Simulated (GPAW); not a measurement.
**A short convergence ladder for CaSiAu (P3m1, 3 atoms in the cell)**

```
CaSiAu
1.0
    4.30595     0.00000     0.00000
   -2.15298     3.72906     0.00000
    0.00000     0.00000     3.92279
Ca Si Au
1 1 1
Direct
  0.00000   0.00000   0.01275
  0.66667   0.33333   0.50000
  0.33333   0.66667   0.50000
```

Base method: LDA (Perdew-Wang 92), real-space grid, GPAW PAW datasets LDA (gpaw-data 1.0.1) run with GPAW.

Base settings: mode = fd; h = 0.2 Å; xc = LDA; kpts = 4 4 4; mesh shift (steps) = 0 0 0; occupations.name = fermi-dirac; occupations.width = 0.1 eV; nbands = -11; convergence.density = 1e-05 e/electron; symmetry.symmorphic = false.

Core times come from one kind of shared machine, to one figure; runs under 30 s give none.

**The k-point mesh**

The second cell is the first with its lattice scaled by 0.98.

Only quantities that move along the ladder and can be compared are tabulated.

| kpts | free energy less the last step's (meV/atom) | energy of the compressed cell less the first (meV/atom) | largest difference of a force vector from the last step's (eV/Å) | core time / last (rough) |
|---|---|---|---|---|
| 2 2 2 | 145.48 | -26.29 | 0.098 | – |
| 3 3 3 | -27.76 | -6.31 | 0.025 | 0.3 |
| 4 4 4 | -0.30 | -0.79 | 0.020 | 0.3 |
| 7 7 7 | 0.00 | 1.47 | 0.000 | 1 |

Coarsest kpts that holds the energy of the compressed cell less the first within 2 meV/atom: not settled: the last two steps still differ by 2.3 meV/atom, over half the tolerance, so the ladder does not show it.

Coarsest kpts that holds the forces within 0.01 eV/Å: not settled: the last two steps still differ by 0.020 eV/Å, over half the tolerance, so the ladder does not show it.

Coarsest kpts that holds the free energy within 5 meV/atom of the last step, with all finer ones: 4 4 4, at about 0.3 of the last step's time; the step before is off by 28 meV/atom.

On the base run: the starting cell comes from a database of computed structures (which also holds hypothetical and non-ambient phases and stackings), without a prior relaxation at this level. Its lattice was rescaled by up to half a per cent. One atom was moved a little off its site on purpose. Without a gap this mesh is coarse (it stands for a supercell whose shortest vector is 16 Å).
